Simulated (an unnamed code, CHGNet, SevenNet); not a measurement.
## CaMg2Bi2 (P-3m1, No. 164; start mp-29208): properties by level of theory

```csv
level (code),lattice parameter a (Å),c axis length (Å),formation enthalpy (eV/atom)
CHGNet 0.3.0 (CHGNet),4.764,7.859,-0.510
SevenNet-0 (SevenNet),(withheld),7.736,-0.527
SevenNet-l3i5 (SevenNet),(withheld),7.734,(withheld)
PBEsol (unnamed code),4.735,(withheld),-0.576
```

Problem. Some entries are withheld; supply them.

Solution. 
- SevenNet-0 (SevenNet), lattice parameter a (Å): 4.808
- SevenNet-l3i5 (SevenNet), lattice parameter a (Å): 4.796
- SevenNet-l3i5 (SevenNet), formation enthalpy (eV/atom): -0.521
- PBEsol (unnamed code), c axis length (Å): 7.599

Caveats: CHGNet 0.3.0 was trained on energies with corrections fitted to measured formation enthalpies, but none of these corrections applies to a compound of Ca, Mg and Bi; the relaxation could not lower the start's symmetry, so the cell can be a saddle point above a distorted one (CHGNet 0.3.0, SevenNet-0, SevenNet-l3i5, PBEsol). The unnamed code's density-functional and Hartree–Fock values are scalar-relativistic unless marked +SOC, with PAW data made under PBE.

Static lattice: no zero-point or thermal effects.

A start named mp-… is a Materials Project structure, which can be a computed phase never made.
